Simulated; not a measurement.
Start of a relaxation of (AlAs)6/(InAs)6 zinc blende (001) superlattice on AlAs -3.0%:

```xyz
24
Lattice="3.9297 0.0000 0.0000 0.0000 3.9297 0.0000 0.0000 0.0000 37.4294" Properties=species:S:1:pos:R:3 pbc="T T T"
Al     0.0000     0.0000     0.0000
As     1.9648     0.0000     1.4619
Al     1.9648     1.9648     2.9237
As     0.0000     1.9648     4.3856
Al     0.0000     0.0000     5.8474
As     1.9648     0.0000     7.3093
Al     1.9648     1.9648     8.7711
As     0.0000     1.9648    10.2330
Al     0.0000     0.0000    11.6949
As     1.9648     0.0000    13.1567
Al     1.9648     1.9648    14.6186
As     0.0000     1.9648    16.0804
In     0.0000     0.0000    17.7377
As     1.9648     0.0000    19.3950
In     1.9648     1.9648    21.0522
As     0.0000     1.9648    22.7095
In     0.0000     0.0000    24.3667
As     1.9648     0.0000    26.0240
In     1.9648     1.9648    27.6812
As     0.0000     1.9648    29.3385
In     0.0000     0.0000    30.9958
As     1.9648     0.0000    32.6530
In     1.9648     1.9648    34.3103
As     0.0000     1.9648    35.9676
```

The numbers are results of PBE (plane waves to 420 eV, PAW), not measurements. No spin–orbit coupling. Its k-point mesh 8×8×1, Fermi–Dirac width 0.01 eV.

Held fixed: cell quantities a, b, angles; free forces relaxed under 0.02 eV/Å.

**Question.** What does it relax into, and how much energy is released?

**Answer.** The energy falls by 0.114 eV, and the end has space group P-4m2, which the start had and the run cannot lower.

```xyz
24
Lattice="3.9297 0.0000 0.0000 0.0000 3.9297 0.0000 0.0000 0.0000 38.1263" Properties=species:S:1:pos:R:3 pbc="T T T"
Al     0.0000     0.0000     0.0832
As     1.9648     0.0000     1.5582
Al     1.9648     1.9648     3.0313
As     0.0000     1.9648     4.5029
Al     0.0000     0.0000     5.9742
As     1.9648     0.0000     7.4454
Al     1.9648     1.9648     8.9166
As     0.0000     1.9648    10.3878
Al     0.0000     0.0000    11.8594
As     1.9648     0.0000    13.3326
Al     1.9648     1.9648    14.8075
As     0.0000     1.9648    16.2586
In     0.0000     0.0000    17.9764
As     1.9648     0.0000    19.6795
In     1.9648     1.9648    21.3847
As     0.0000     1.9648    23.0925
In     0.0000     0.0000    24.8003
As     1.9648     0.0000    26.5085
In     1.9648     1.9648    28.2168
As     0.0000     1.9648    29.9246
In     0.0000     0.0000    31.6324
As     1.9648     0.0000    33.3375
In     1.9648     1.9648    35.0407
As     0.0000     1.9648    36.7584
```
